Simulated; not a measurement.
Consider a (10-10) superlattice of 4 layers of AlN and 4 of ZnO (both in the wurtzite type), in-plane lattice that of AlN; the cell holds Al8N8Zn8O8. Offsets are the edge of ZnO less that of AlN.

Methods: PBE (plane waves to 420 eV, PAW); r2SCAN (plane waves to 500 eV, PAW); HSE06 (plane waves to 420 eV, PAW). Geometries and values that name no level are of the first. No spin–orbit coupling; PBE gaps are too small against experiment. Its k-point mesh 8×5×1, Fermi–Dirac width 0.01 eV. HSE06 ran on meshes of its own (6×4×4); its edges and gaps are taken over the mesh and over extra points off it, mostly where PBE has its edges.

**Question.** Predict its period, gap and band alignment.

**Answer.** The period is 22.74 Å and the in-plane lattice vector is 3.130 Å. The strain of bulk ZnO held on this lattice, in plane and along the normal is -4.55 and -5.21 %, then +5.37 % and the PBE gap of the superlattice over the mesh and listed points off it comes out as 1.34 eV. The r2SCAN gap of the superlattice over the mesh and listed points off it comes out as 1.69 eV, the valence offset, ZnO less AlN (PBE) is -0.04 eV and the conduction offset, ZnO less AlN (PBE) comes out as -3.35 eV. The valence offset, ZnO less AlN (HSE06 edges on the PBE line-up) comes out as -0.41 eV and the conduction offset, ZnO less AlN (HSE06 edges on the PBE line-up) comes out as -3.36 eV. The alignment (HSE06 edges on the PBE line-up) is type II (staggered) and the valence offset (r2SCAN) is -0.11 eV. The conduction offset (r2SCAN) is -3.61 eV and the alignment (r2SCAN) is type II (staggered).
